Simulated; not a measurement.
This concerns the reaction energy. Reaction: Se (P3₁21) + Sn (white tin) → SnSe (Pnma). A negative value means that the right-hand side lies lower.

SnSe (Pnma), 32 atoms in the cell, a perfect crystal in a supercell of its own relaxed 8-atom cell, k-point mesh 2×3×3 on the run's own vectors.

Se (P3₁21), 3 atoms in the cell, k-point mesh 12×12×8 on the run's own vectors. Conventional cell: a = b = 4.0658 Å, c = 5.1310 Å, α = β = 90.00°, γ = 120.00°.

Sn (white tin, I4₁/amd), 2 atoms in the cell, k-point mesh 22×22×22 on the run's own vectors. Conventional cell: a = b = 5.863 Å, c = 3.168 Å, α = β = γ = 90.00°.

All numbers come from an electronic-structure code, plane waves with PAW, the program's default PAW set, cutoff 420 eV, 500 eV for r2SCAN. The structures are at rest with PBE+D3(BJ); other levels are single points on them. HSE06 runs on coarser k-point meshes, mended by the PBE difference between the two meshes. Some cells are metallic or hold partly filled levels, where a hybrid on a coarse mesh is less sure. Neutral cells; Fermi-Dirac smearing of at most 0.10 eV in the solids, energies taken to zero width. The lattices are those relaxed with PBE+D3(BJ), so at other levels the solids can be strained, which shifts the values and can change the spread. Selenium is the main case: PBE+D3(BJ) packs its chains clearly closer than measured (a is too short). A dispersion term (D3(BJ), or D4 for r2SCAN) was computed beside these levels and is taken off wherever the name lacks it. No zero-point or thermal terms. No structure search was made; lower ones may exist. The runs are scalar-relativistic, without spin-orbit coupling.

Question: What value does r2SCAN give?

Answer: -1.04 eV, for Se (P3₁21) + Sn (white tin) → SnSe (Pnma).

Question: What do the other levels give, and how wide is the spread?

Answer: 
```csv
Level,value (eV),less r2SCAN
PBE,-0.92,0.12
r2SCAN+D4,-1.03,0.01
HSE06,-1.03,0.01
```

The levels span 0.12 eV, from r2SCAN (-1.04) to PBE (-0.92).
